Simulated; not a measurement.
Start of a relaxation of (Ga,Ir)2O3 alloy cell GaIrO3 (corundum start), prepared with a machine-learned potential:

```
CELL_PARAMETERS angstrom
      2.63234    -4.55935     0.00000
      2.63234     1.51978     4.44987
     -5.26468    -3.03956     4.44987
ATOMIC_POSITIONS crystal
  Ir 0.00000 0.30099 0.15049
  Ir 0.50000 0.80099 0.65049
  Ga 0.00000 0.73607 0.86804
  Ga 0.50000 0.23607 0.36804
  Ga 0.00000 0.73607 0.36804
  Ga 0.50000 0.23607 0.86804
  Ir 0.00000 0.30099 0.65049
  Ir 0.50000 0.80099 0.15049
  O  0.84233 0.33273 0.39874
  O  0.34233 0.83273 0.89874
  O  0.15354 0.64394 0.58753
  O  0.65354 0.14394 0.08753
  O  0.81121 0.98627 0.74520
  O  0.31121 0.48627 0.24520
  O  0.18879 0.98627 0.24520
  O  0.68879 0.48627 0.74520
  O  0.34646 0.14394 0.58753
  O  0.84646 0.64394 0.08753
  O  0.65767 0.83273 0.39874
  O  0.15767 0.33273 0.89874
```

The numbers are results of PBE (plane waves to 420 eV, PAW), not measurements. No spin–orbit coupling. Its k-point mesh 5×4×3, Fermi–Dirac width 0.01 eV.

Held fixed: nothing of the cell; free forces relaxed under 0.03 eV/Å.

What does it relax into, and how much energy is released?

The energy falls by 0.560 eV, and the end has space group R3c, which the start had and the run cannot lower.

```
CELL_PARAMETERS angstrom
      2.60365    -4.50965     0.00000
      2.60367     1.50323     4.55590
     -5.20746    -3.00653     4.55599
ATOMIC_POSITIONS crystal
  Ir 0.00000 0.29883 0.14942
  Ir 0.50000 0.79883 0.64942
  Ga 0.99999 0.71361 0.85681
  Ga 0.49999 0.21361 0.35681
  Ga 0.00001 0.71361 0.35681
  Ga 0.50001 0.21361 0.85681
  Ir 0.00000 0.29883 0.64942
  Ir 0.50000 0.79883 0.14942
  O  0.84065 0.34824 0.39554
  O  0.34065 0.84824 0.89554
  O  0.14176 0.64933 0.59443
  O  0.64176 0.14933 0.09443
  O  0.80111 0.98998 0.75379
  O  0.30111 0.48998 0.25379
  O  0.19889 0.98998 0.25379
  O  0.69889 0.48998 0.75379
  O  0.35824 0.14933 0.59443
  O  0.85824 0.64933 0.09443
  O  0.65935 0.84824 0.39554
  O  0.15935 0.34824 0.89554
```
